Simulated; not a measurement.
A structure of Ti(N,C) alloy cell Ti4C3N (rock salt start) off equilibrium:

```
CELL_PARAMETERS angstrom
     -0.00002     4.31694     4.31706
      4.31703     0.00000     4.31703
      4.31706     4.31694    -0.00002
ATOMIC_POSITIONS crystal
  Ti 0.00057 0.99943 0.00057
  Ti 0.00094 0.00000 0.49906
  Ti 0.00057 0.49943 0.00057
  Ti 0.00094 0.50000 0.49906
  Ti 0.49906 0.00000 0.00094
  Ti 0.49943 0.00057 0.49943
  Ti 0.49906 0.50000 0.00094
  Ti 0.49943 0.50057 0.49943
  N  0.25000 0.25000 0.25000
  C  0.25000 0.25000 0.75000
  N  0.25000 0.75000 0.25000
  C  0.25000 0.75000 0.75000
  C  0.75000 0.25000 0.25000
  C  0.75000 0.25000 0.75000
  C  0.75000 0.75000 0.25000
  C  0.75000 0.75000 0.75000
```

These are PBE (plane waves to 420 eV, PAW) values and carry that method's errors. No spin–orbit coupling; the runs are not spin-polarised. Its k-point mesh 5×5×5, Fermi–Dirac width 0.05 eV.

Task: What forces act on the atoms (eV/Å, in the order given), and what is the pressure?

Result: 
```json
[
 {"atom": "Ti1", "Fx": "0.000", "Fy": "-0.183", "Fz": "0.000"},
 {"atom": "Ti2", "Fx": "0.254", "Fy": "0.000", "Fz": "-0.254"},
 {"atom": "Ti3", "Fx": "0.000", "Fy": "-0.183", "Fz": "0.000"},
 {"atom": "Ti4", "Fx": "0.254", "Fy": "0.000", "Fz": "-0.254"},
 {"atom": "Ti5", "Fx": "-0.254", "Fy": "0.000", "Fz": "0.254"},
 {"atom": "Ti6", "Fx": "0.000", "Fy": "0.183", "Fz": "0.000"},
 {"atom": "Ti7", "Fx": "-0.254", "Fy": "0.000", "Fz": "0.254"},
 {"atom": "Ti8", "Fx": "0.000", "Fy": "0.183", "Fz": "0.000"},
 {"atom": "N9", "Fx": "0.000", "Fy": "0.000", "Fz": "0.000"},
 {"atom": "C10", "Fx": "0.000", "Fy": "0.000", "Fz": "0.000"},
 {"atom": "N11", "Fx": "0.000", "Fy": "0.000", "Fz": "0.000"},
 {"atom": "C12", "Fx": "0.000", "Fy": "0.000", "Fz": "0.000"},
 {"atom": "C13", "Fx": "0.000", "Fy": "0.000", "Fz": "0.000"},
 {"atom": "C14", "Fx": "0.000", "Fy": "0.000", "Fz": "0.000"},
 {"atom": "C15", "Fx": "0.000", "Fy": "0.000", "Fz": "0.000"},
 {"atom": "C16", "Fx": "0.000", "Fy": "0.000", "Fz": "0.000"}
]
```

Pressure: -1.25 GPa.
